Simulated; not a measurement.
## Fe in the hcp (Mg type) structure (space group P6_3/mmc, No. 194; non-magnetic; a cell from a computed database, its experimental status unchecked)

```xyz
2
Lattice="2.4289 0.0000 0.0000 -1.2144 2.1035 0.0000 0.0000 0.0000 3.8416" Properties=species:S:1:pos:R:3 pbc="T T T"
Fe     0.0000     1.4023     0.9604
Fe     1.2144     0.7012     2.8812
```

The values are results of an electronic-structure code, PBEsol, PAW, cutoff 420 eV, scalar-relativistic without spin-orbit coupling, not measurements. k-mesh 22×22×12 (Γ-centred); smearing 0.05 eV (Fermi–Dirac).

The volume per atom is 9.81 Å³ and the density comes out as 9.45 g/cm³. The band gap comes out as zero and the total energy is -4448.877 eV/atom (σ→0; compares only within this code and set-up).

No phonon test of stability was made. Starting moments died away, wholly or in part, for the base; another magnetic solution may exist. The final runs are not spin-polarised. This is not the structure that Fe has at room temperature and ambient pressure.
